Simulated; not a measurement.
A structure of (SrHfO3)7/(LaScO3)3 cubic perovskite (001) superlattice on SrHfO3 (SrHfO3 and LaScO3 held in this type, which need not be the stable form; untilted, as the cell's symmetry holds it, where a distortion can lie lower) off equilibrium:

```yaml
crystal:
  lattice:
    - [4.15038, 0.00000, 0.00000]
    - [0.00000, 4.15038, 0.00000]
    - [0.00000, 0.00000, 41.19701]
  atoms:
    - { symbol: Sr, position: [0.00000, 0.00000, 0.00000] }
    - { symbol: O, position: [0.50000, 0.50000, 0.00000] }
    - { symbol: Hf, position: [0.50000, 0.50000, 0.05037] }
    - { symbol: O, position: [0.50000, 0.00000, 0.05037] }
    - { symbol: O, position: [0.00000, 0.50000, 0.05037] }
    - { symbol: Sr, position: [0.00000, 0.00000, 0.10074] }
    - { symbol: O, position: [0.50000, 0.50000, 0.10074] }
    - { symbol: Hf, position: [0.50000, 0.50000, 0.15112] }
    - { symbol: O, position: [0.50000, 0.00000, 0.15112] }
    - { symbol: O, position: [0.00000, 0.50000, 0.15112] }
    - { symbol: Sr, position: [0.00000, 0.00000, 0.20149] }
    - { symbol: O, position: [0.50000, 0.50000, 0.20149] }
    - { symbol: Hf, position: [0.50000, 0.50000, 0.25186] }
    - { symbol: O, position: [0.50000, 0.00000, 0.25186] }
    - { symbol: O, position: [0.00000, 0.50000, 0.25186] }
    - { symbol: Sr, position: [0.00000, 0.00000, 0.30223] }
    - { symbol: O, position: [0.50000, 0.50000, 0.30223] }
    - { symbol: Hf, position: [0.50000, 0.50000, 0.35261] }
    - { symbol: O, position: [0.50000, 0.00000, 0.35261] }
    - { symbol: O, position: [0.00000, 0.50000, 0.35261] }
    - { symbol: Sr, position: [0.00000, 0.00000, 0.40298] }
    - { symbol: O, position: [0.50000, 0.50000, 0.40298] }
    - { symbol: Hf, position: [0.50000, 0.50000, 0.45335] }
    - { symbol: O, position: [0.50000, 0.00000, 0.45335] }
    - { symbol: O, position: [0.00000, 0.50000, 0.45335] }
    - { symbol: Sr, position: [0.00000, 0.00000, 0.50372] }
    - { symbol: O, position: [0.50000, 0.50000, 0.50372] }
    - { symbol: Hf, position: [0.50000, 0.50000, 0.55410] }
    - { symbol: O, position: [0.50000, 0.00000, 0.55410] }
    - { symbol: O, position: [0.00000, 0.50000, 0.55410] }
    - { symbol: Sr, position: [0.00000, 0.00000, 0.60447] }
    - { symbol: O, position: [0.50000, 0.50000, 0.60447] }
    - { symbol: Hf, position: [0.50000, 0.50000, 0.65484] }
    - { symbol: O, position: [0.50000, 0.00000, 0.65484] }
    - { symbol: O, position: [0.00000, 0.50000, 0.65484] }
    - { symbol: La, position: [0.00000, 0.00000, 0.70459] }
    - { symbol: O, position: [0.50000, 0.50000, 0.70459] }
    - { symbol: Sc, position: [0.50000, 0.50000, 0.75372] }
    - { symbol: O, position: [0.50000, 0.00000, 0.75372] }
    - { symbol: O, position: [0.00000, 0.50000, 0.75372] }
    - { symbol: La, position: [0.00000, 0.00000, 0.80285] }
    - { symbol: O, position: [0.50000, 0.50000, 0.80285] }
    - { symbol: Sc, position: [0.50000, 0.50000, 0.85199] }
    - { symbol: O, position: [0.50000, 0.00000, 0.85199] }
    - { symbol: O, position: [0.00000, 0.50000, 0.85199] }
    - { symbol: La, position: [0.00000, 0.00000, 0.90112] }
    - { symbol: O, position: [0.50000, 0.50000, 0.90112] }
    - { symbol: Sc, position: [0.50000, 0.50000, 0.95025] }
    - { symbol: O, position: [0.50000, 0.00000, 0.95025] }
    - { symbol: O, position: [0.00000, 0.50000, 0.95025] }
```

Level of theory: PBE (plane waves to 420 eV, PAW). Spin–orbit coupling is left out. Its k-point mesh 9×9×1, Fermi–Dirac width 0.05 eV.

Question: What forces act on the atoms (eV/Å, in the order given), and what is the pressure?

Answer: 
| atom | Fx | Fy | Fz |
|---|---|---|---|
| Sr1 | 0.000 | 0.000 | -0.317 |
| O2 | 0.000 | 0.000 | 0.902 |
| Hf3 | 0.000 | 0.000 | -1.179 |
| O4 | 0.000 | 0.000 | 0.328 |
| O5 | 0.000 | 0.000 | 0.328 |
| Sr6 | 0.000 | 0.000 | -0.390 |
| O7 | 0.000 | 0.000 | 0.764 |
| Hf8 | 0.000 | 0.000 | -0.864 |
| O9 | 0.000 | 0.000 | 0.278 |
| O10 | 0.000 | 0.000 | 0.278 |
| Sr11 | 0.000 | 0.000 | -0.388 |
| O12 | 0.000 | 0.000 | 0.700 |
| Hf13 | 0.000 | 0.000 | -0.863 |
| O14 | 0.000 | 0.000 | 0.278 |
| O15 | 0.000 | 0.000 | 0.278 |
| Sr16 | 0.000 | 0.000 | -0.389 |
| O17 | 0.000 | 0.000 | 0.697 |
| Hf18 | 0.000 | 0.000 | -0.863 |
| O19 | 0.000 | 0.000 | 0.278 |
| O20 | 0.000 | 0.000 | 0.278 |
| Sr21 | 0.000 | 0.000 | -0.390 |
| O22 | 0.000 | 0.000 | 0.696 |
| Hf23 | 0.000 | 0.000 | -0.862 |
| O24 | 0.000 | 0.000 | 0.278 |
| O25 | 0.000 | 0.000 | 0.278 |
| Sr26 | 0.000 | 0.000 | -0.394 |
| O27 | 0.000 | 0.000 | 0.685 |
| Hf28 | 0.000 | 0.000 | -0.848 |
| O29 | 0.000 | 0.000 | 0.285 |
| O30 | 0.000 | 0.000 | 0.285 |
| Sr31 | 0.000 | 0.000 | -0.530 |
| O32 | 0.000 | 0.000 | 0.492 |
| Hf33 | 0.000 | 0.000 | -0.512 |
| O34 | 0.000 | 0.000 | 0.410 |
| O35 | 0.000 | 0.000 | 0.410 |
| La36 | 0.000 | 0.000 | 1.478 |
| O37 | 0.000 | 0.000 | -1.570 |
| Sc38 | 0.000 | 0.000 | 1.779 |
| O39 | 0.000 | 0.000 | -0.861 |
| O40 | 0.000 | 0.000 | -0.861 |
| La41 | 0.000 | 0.000 | 1.527 |
| O42 | 0.000 | 0.000 | -1.355 |
| Sc43 | 0.000 | 0.000 | 1.428 |
| O44 | 0.000 | 0.000 | -0.845 |
| O45 | 0.000 | 0.000 | -0.845 |
| La46 | 0.000 | 0.000 | 1.687 |
| O47 | 0.000 | 0.000 | -1.151 |
| Sc48 | 0.000 | 0.000 | 1.350 |
| O49 | 0.000 | 0.000 | -1.088 |
| O50 | 0.000 | 0.000 | -1.088 |

Pressure: -1.09 GPa.
